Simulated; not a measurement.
WSi2 (model structure, started from the C54 type, Fddd, No. 70, 6 atoms in the cell): enthalpy of formation by level of theory

No measured value is used here.

| level (code) | value (eV/atom) |
|---|---|
| PBE | -0.218 |
| PBEsol | -0.328 |
| PBE-D3(BJ) | -0.355 |

Density-functional levels without +SOC have no spin–orbit coupling, which shifts binding energies of heavy elements. Each level is taken at its own relaxed cell. The program's density-functional and Hartree–Fock values are scalar-relativistic unless marked +SOC, with PAW data made under PBE.

A model structure was made by putting elements into a prototype or built by hand; it is no filed structure, need not be a known phase, and can be a saddle point held by its symmetry.

The program is a quantum-chemistry and plane-wave code.
